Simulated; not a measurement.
Start of a relaxation of In-slab on MoS2 (a run towards one local minimum of the spacing) (MoS2 trigonal-prismatic (1H); facing atoms over hollows or bridges; layers strained to one cell):

```xyz
7
Lattice="3.1540 0.0000 0.0000 -1.5770 2.7314 0.0000 0.0000 0.0000 32.1610" Properties=species:S:1:pos:R:3 pbc="T T T"
S      1.5770     0.9105     9.0000
Mo     0.0000     1.8209    10.5600
S      1.5770     0.9105    12.1200
In     0.0000     0.0000    15.0200
In     1.5770     0.9105    17.7335
In     0.0000     1.8209    20.4471
In     0.0000     0.0000    23.1606
```

Level of theory: PBE+D3(BJ) (plane waves to 420 eV, PAW). Spin–orbit coupling is left out; the runs are not spin-polarised. Its k-point mesh 15×15×1, Fermi–Dirac width 0.05 eV. A dipole correction is on.

Held fixed: the whole cell; x and y of atoms 6, 7 are held; free forces relaxed under 0.012 eV/Å.

### Question
What does it relax into, and how much energy is released?

### Answer
The energy falls by 0.046 eV, and the end has space group P3m1, which the start had and the run cannot lower; the largest move of an atom within the cell is 0.428 Å (In7).

```xyz
7
Lattice="3.1540 0.0000 0.0000 -1.5770 2.7314 0.0000 0.0000 0.0000 32.1610" Properties=species:S:1:pos:R:3 pbc="T T T"
S      1.5770     0.9105     8.7869
Mo     0.0000     1.8210    10.3539
S      1.5770     0.9105    11.9306
In     0.0000     0.0000    14.9078
In     1.5770     0.9105    17.8084
In     0.0000     1.8210    20.6652
In     0.0000     0.0000    23.5887
```
